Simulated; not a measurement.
ZrS2 on SnS2 (SnS2 octahedral (1T); ZrS2 octahedral (1T); facing S atop S, which symmetry holds and which is mostly a maximum against sliding; layers strained to one cell), space group P3m1.

The geometry comes from a PBE+D3(BJ) relaxation.

```xyz
6
Lattice="3.6643 0.0000 0.0000 -1.8321 3.1734 0.0000 0.0000 0.0000 26.9600" Properties=species:S:1:pos:R:3 pbc="T T T"
S      1.8321     1.0578     8.8073
Sn     0.0000     0.0000    10.2910
S      0.0000     2.1156    11.7739
S      0.0000     2.1156    15.2502
Zr     0.0000     0.0000    16.6982
S      1.8321     1.0578    18.1494
```

Calculation: HSE06 (plane waves to 420 eV, PAW). No spin–orbit coupling. Its k-point mesh 9×9×1, Fermi–Dirac width 0.01 eV. HSE06 ran on meshes of its own (9×9×1); its edges and gaps are taken over the mesh and over extra points off it, mostly where PBE has its edges. A dipole correction is on.

List the levels next to the gap at (-0.500, 0.000, 0.000) of this 1×1 cell's own zone, from the top of the valence band (the table ends after a fixed count of bands, which can cut a degenerate set).


```csv
band,E − E_v (eV)
v4,-1.383
v3,-1.079
v2,-0.853
v1,-0.678
c1,1.914
c2,2.072
c3,4.526
c4,4.857
```
